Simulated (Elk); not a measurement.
A self-consistent single point of Ni₃Hg (Pm-3m, 4 atoms in the cell) with Elk

Computed with PBEsol, all-electron FP-LAPW, Elk's shipped species files, APW+lo basis with extra local orbitals (Elk).

This input was run:

```
tasks
  0

xctype
  22

spinpol
  .true.

reducebf
  0.8

tforce
  .true.

rgkmax
  8.0

gmaxvr
  18.0

lmaxapw
  10

lmaxo
  8

nxlo
  2

lorbcnd
  .true.

lradstp
  2

nrmtscf
  2.0

rmtscf
  0.9

lmaxi
  4

nempty
  8

swidth
  0.00367493

maxscl
  100

avec
    7.0768542614    0.0000000000    0.0000000000
    0.0000000000    7.0768542614    0.0000000000
    0.0000000000    0.0000000000    7.0768542614

atoms
  2
  'Ni.in'
  3
  0.0000000000  0.5000000000  0.5000000000    0.0 0.0 -1.0
  0.5000000000  0.0000000000  0.5000000000    0.0 0.0 -1.0
  0.5000000000  0.5000000000  0.0000000000    0.0 0.0 -1.0
  'Hg.in'
  1
  0.0000000000  0.0000000000  0.0000000000    0.0 0.0 0.0

ngridk
  9 9 9
```

Log, with long lists cut:

```
│ Elk code version 10.2.4 │

All units are atomic (Hartree, Bohr, etc.)

│ Ground-state run starting from atomic densities │

Lattice vectors :
   7.076854261       0.000000000       0.000000000
   0.000000000       7.076854261       0.000000000
   0.000000000       0.000000000       7.076854261

Unit cell volume      :    354.4220685
Brillouin zone volume :   0.6998723711

Muffin-tin inner radius fraction :   0.1000000000E-01

Nuclei treated as point charges

Species :    1 (Ni)
 parameters loaded from : Ni.in
 name : nickel
 nuclear charge    :   -28.00000000
 electronic charge :    28.00000000
 atomic mass :    106991.5230
 muffin-tin radius :    2.160000000
 number of radial points in muffin-tin :    999
 atomic positions (lattice), magnetic fields (Cartesian) :
   1 :   0.00000000  0.50000000  0.50000000    0.00000000  0.00000000 -1.00000000
   2 :   0.50000000  0.00000000  0.50000000    0.00000000  0.00000000 -1.00000000
   3 :   0.50000000  0.50000000  0.00000000    0.00000000  0.00000000 -1.00000000

Species :    2 (Hg)
 parameters loaded from : Hg.in
 name : mercury
 nuclear charge    :   -80.00000000
 electronic charge :    80.00000000
 atomic mass :    365653.2012
 muffin-tin radius :    2.520000000
 number of radial points in muffin-tin :   1399
 atomic positions (lattice), magnetic fields (Cartesian) :
   1 :   0.00000000  0.00000000  0.00000000    0.00000000  0.00000000  0.00000000

Total number of atoms per unit cell :    4

Spin treatment :
 spin-polarised
 global magnetic field (Cartesian) :    0.000000000       0.000000000       0.000000000
 collinear magnetisation in z-direction

Number of Bravais lattice symmetries :   48
Number of crystal symmetries         :   48
Crystal has inversion symmetry
Real symmetric eigensolver will be used

k-point grid :      9     9     9
k-point offset :    0.000000000       0.000000000       0.000000000
k-point set is reduced with full crystal symmetry group
   [... lines left out ...]
Maximum |G| for potential and density :    18.00000000
 potential will be trimmed for |G| > 2 gkmax
Constant for pseudocharge density :   11
Radial integration step length :    2

G-vector grid sizes :     42    42    42
Number of G-vectors :    35033

Maximum angular momentum used for
 APW functions                      :   10
 outer part of muffin-tin           :    8
 inner part of muffin-tin           :    4

Total nuclear charge    :   -164.0000000
Total core charge       :    98.00000000
Total valence charge    :    66.00000000
Total excess charge     :    0.000000000
Total electronic charge :    164.0000000

Effective Wigner radius, rₛ :   0.8020401315

Number of empty states         :   32
Total number of valence states :  130
Total number of core states    :   98

Conduction state local-orbitals added automatically
Total number of local-orbitals :  456

Exchange-correlation functional :     22     0     0
 PBEsol, Phys. Rev. Lett. 100, 136406 (2008)
 gradient requirement :    1
 generalised gradient approximation (GGA)

Smearing type :    3
 Fermi-Dirac
Smearing width :   0.3674930000E-02
Effective electronic temperature (K) :    1160.451112

Mixing type :    3
 Broyden mixing, J. Phys. A: Math. Gen. 17, L317 (1984)

Kohn-Sham potential initialised from atomic data
│ Self-consistent loop started │
│ Loop number : 1 │
 total energy                :     -24211.9094545
 total moment                :    2.468294187
│ Loop number : 2 │
 total energy                :     -24212.5467920
 total moment                :    2.504857440
RMS change in Kohn-Sham potential (target) :    3.864979543     (  0.1000000000E-05)
Absolute change in total energy (target)   :   0.6373374350     (  0.1000000000E-03)
│ Loop number : 3 │
 total energy                :     -24208.6001840
 total moment                :    1.327420954
RMS change in Kohn-Sham potential (target) :    3.319246012     (  0.1000000000E-05)
Absolute change in total energy (target)   :    3.787273620     (  0.1000000000E-03)
│ Loop number : 4 │
 total energy                :     -24208.9910481
 total moment                :    1.713823238
RMS change in Kohn-Sham potential (target) :    1.410027319     (  0.1000000000E-05)
Absolute change in total energy (target)   :   0.5559542813     (  0.1000000000E-03)
│ Loop number : 5 │
 total energy                :     -24217.5707276
   [... lines left out ...]
 total moment                :   0.9426840319
RMS change in Kohn-Sham potential (target) :   0.1540146931E-04 (  0.1000000000E-05)
Absolute change in total energy (target)   :   0.1392717306E-02 (  0.1000000000E-03)
│ Loop number : 26 │
 total energy                :     -24215.1459926
 total moment                :   0.9533080207
RMS change in Kohn-Sham potential (target) :   0.8120919291E-05 (  0.1000000000E-05)
Absolute change in total energy (target)   :   0.3774912329E-03 (  0.1000000000E-03)
│ Loop number : 27 │
 total energy                :     -24215.1458781
 total moment                :   0.9457054768
RMS change in Kohn-Sham potential (target) :   0.1024090471E-05 (  0.1000000000E-05)
Absolute change in total energy (target)   :   0.2088425463E-03 (  0.1000000000E-03)
│ Loop number : 28 │
 total energy                :     -24215.1459202
 total moment                :   0.9446983983
RMS change in Kohn-Sham potential (target) :   0.9479153187E-06 (  0.1000000000E-05)
Absolute change in total energy (target)   :   0.1018315743E-04 (  0.1000000000E-03)
Convergence targets achieved

│ Loop number : 29 │

Energies :
 Fermi                       :     0.325018935818
 sum of eigenvalues          :     -14719.2897627
 electron kinetic            :      27311.7634925
 core electron kinetic       :      26629.6079032
 Coulomb                     :     -50971.6248349
 Coulomb potential           :     -41300.8915589
 nuclear-nuclear             :     -2034.69854010
 electron-nuclear            :     -56572.9610307
 Hartree                     :      7636.03473588
 Madelung                    :     -30321.1790555
 xc potential                :     -730.154167834
 xc effective B-field        :    -0.751934914198E-02
 external B-field            :      0.00000000000
 exchange                    :     -545.198714494
 correlation                 :     -10.0792088304
 electron entropic           :    -0.660700787398E-02
 total energy                :     -24215.1458728
 (external B-field energy excluded from total)

Density of states at Fermi energy :    144.3615682
 (states/Hartree/unit cell)

Estimated indirect band gap :   0.1614613338E-03
 from k-point     11 to k-point      2
Estimated direct band gap   :   0.2623848997E-02
 at k-point     35

Charges :
 core                        :    98.00000000
 valence                     :    66.00000000
 interstitial                :    5.442418569
 muffin-tins (core leakage)
  species :    1 (Ni)
   atom    1                 :    26.68222063     (  0.1005890822E-02)
   atom    2                 :    26.68222063     (  0.1005890822E-02)
   atom    3                 :    26.68222063     (  0.1005890822E-02)
  species :    2 (Hg)
   atom    1                 :    78.51091955     (  0.3470536851E-03)
 total in muffin-tins        :    158.5575814
 total calculated charge     :    163.9963522
 total charge                :    164.0000000
 error                       :   0.3647776831E-02

Moments :
 interstitial                :  -0.4264897810E-01
 muffin-tins
  species :    1 (Ni)
   atom    1                 :   0.3314148439
   atom    2                 :   0.3314148439
   atom    3                 :   0.3314148439
  species :    2 (Hg)
   atom    1                 :  -0.8491256738E-02
 total in muffin-tins        :   0.9857532749
 total moment                :   0.9431042968

│ Self-consistent loop stopped │

Forces :
 species :    1 (Ni)
  atom :    1
   Hellmann-Feynman          :     0.00000000    0.00000000    0.00000000
   IBS                       :    -0.00000000   -0.00000000    0.00000000
   total force               :    -0.00000000   -0.00000000    0.00000000
   total magnitude           :     0.00000000
  atom :    2
   Hellmann-Feynman          :    -0.00000000    0.00000000    0.00000000
   IBS                       :     0.00000000    0.00000000    0.00000000
   total force               :     0.00000000    0.00000000    0.00000000
   total magnitude           :     0.00000000
  atom :    3
   Hellmann-Feynman          :     0.00000000    0.00000000    0.00000000
   IBS                       :    -0.00000000    0.00000000    0.00000000
   total force               :     0.00000000    0.00000000    0.00000000
   total magnitude           :     0.00000000
 species :    2 (Hg)
  atom :    1
   Hellmann-Feynman          :    -0.00000000    0.00000000    0.00000000
   IBS                       :     0.00000000    0.00000000    0.00000000
   total force               :    -0.00000000    0.00000000    0.00000000
   total magnitude           :     0.00000000
```

The run converged in 29 iterations. The count includes the last loop, which Elk runs after its targets are met.

The starting cell comes from a database of computed structures (which also holds hypothetical and non-ambient phases and stackings), without a prior relaxation at this level. Spin-orbit coupling is off. The run ended as a weak ferromagnet, with small parallel moments on the Ni atoms and a total moment well below that of the first loop. No other magnetic order was tried. Values depend on the basis (sphere radii, cutoffs, local orbitals), which need not be converged. The log's line on a gap gives a spacing of levels on this mesh, which the program prints for metals too.

Cost on one core of a shared machine: roughly 8 min.
